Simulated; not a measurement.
```xyz
2
Lattice="0.0000 2.8629 2.7643 2.8629 0.0000 2.7643 2.8629 2.8629 0.0000" Properties=species:S:1:pos:R:3 pbc="T T T"
Al     0.0000     0.0000     0.0000
As     4.2943     4.2943     4.1464
```

Computed with r2SCAN with spin-orbit coupling, rigid bands (plane waves, PAW). Condition of this run: uniaxial stress zz = 2 GPa (compression positive) (the target of the relaxation). Cell: cell and atoms relaxed with r2SCAN, then loaded as said.

Predict the hole conductivity mass (n e² τ/σ) at 300 K, by direction if it differs.

0.56 (x), 0.56 (y), 0.35 (z) mₑ.

Predict the electron conductivity mass (n e² τ/σ) at 300 K, by direction if it differs.

0.27 (x), 0.27 (y), 0.86 (z) mₑ.

And the band gap?

1.51 eV at this level; semilocal functionals usually fall short of the measured gap.

Rigid bands, one relaxation time for all states, no polarons.
